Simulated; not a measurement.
Start from BP in the zinc blende structure (space group F-43m, No. 216; a = 4.548 Å). Axes: x, y, z lie along the cube axes.

Structures relaxed with DFT with PBE, PAW potentials and a 420 eV plane-wave cutoff, without spin-orbit coupling, earlier PAW set.

Base:

Simulated powder pattern, Cu Kα1, λ = 1.54056 Å (kinematic, ideal powder, no thermal factors, no anomalous dispersion; the 8 strongest lines at most, above 2 %, up to 2θ = 90°):

| 2θ (°) | I/Imax (%) | hkl |
|---|---|---|
| 34.12 | 100 | (111) |
| 39.60 | 25 | (200) |
| 57.24 | 43 | (220) |
| 68.35 | 35 | (311) |
| 71.84 | 5.8 | (222) |
| 85.29 | 7.1 | (400) |

Modification: uniaxial strain ε_zz = −1.63 %, all other strain components held at zero, atoms relaxed at fixed cell.

Problem. Predict the new powder pattern.

Solution. 
Simulated powder pattern, Cu Kα1, λ = 1.54056 Å (kinematic, ideal powder, no thermal factors, no anomalous dispersion; the 8 strongest lines at most, above 2 %, up to 2θ = 90°):

```json
[
 {"2θ (°)": "34.31", "d (Å)": "2.611", "I/Imax (%)": "100", "hkl": "(111)"},
 {"2θ (°)": "39.60", "d (Å)": "2.274", "I/Imax (%)": "17", "hkl": "(200)"},
 {"2θ (°)": "40.28", "d (Å)": "2.237", "I/Imax (%)": "8.0", "hkl": "(020)"},
 {"2θ (°)": "57.24", "d (Å)": "1.608", "I/Imax (%)": "14", "hkl": "(202)"},
 {"2θ (°)": "57.76", "d (Å)": "1.595", "I/Imax (%)": "28", "hkl": "(220)"},
 {"2θ (°)": "68.46", "d (Å)": "1.369", "I/Imax (%)": "24", "hkl": "(311)"},
 {"2θ (°)": "69.41", "d (Å)": "1.353", "I/Imax (%)": "11", "hkl": "(131)"},
 {"2θ (°)": "72.30", "d (Å)": "1.306", "I/Imax (%)": "5.8", "hkl": "(222)"}
]
```

The indices refer to the base's conventional cell; one index is shown for lines that coincide. The space group is now I-4m2 (No. 119).

Whether these cells are dynamically stable was not tested.
